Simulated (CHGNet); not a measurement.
# Cubic perovskite PbTiO3 (cubic high-temperature phase)

Computed with the machine-learned potential CHGNet 0.3.0 (trained on PBE and PBE+U data).

Cell (relaxed at this level):

```
CELL_PARAMETERS angstrom
      3.97517     0.00000     0.00000
      0.00000     3.97517     0.00000
      0.00000     0.00000     3.97517
ATOMIC_POSITIONS crystal
  Ti 0.50000 0.50000 0.50000
  Pb 0.00000 0.00000 0.00000
  O  0.50000 0.00000 0.50000
  O  0.00000 0.50000 0.50000
  O  0.50000 0.50000 0.00000
```

```
Quantity                   Result
------------------  -------------
lattice constant a        3.975 Å
volume per atom     12.56 Å³/atom
```

Measured, for comparison: lattice constant a 3.93 Å, equilibrium volume per atom 12.14 Å³/atom (0 K, cubic phase extrapolated to 0 K; as tabulated in Bilc et al. (2008), arXiv:0805.0753). Computed (rounded) less measured: lattice constant a +1.1 %, equilibrium volume per atom +3.5 %.

A machine-learned potential is trained on density-functional data: it inherits that level's misses and adds fitting errors of its own.

Note: the model gives imaginary modes for this phase (in the spectrum interpolated from a supercell); the relaxation could not lower the start's symmetry, so the cell can be a saddle point above a distorted one.
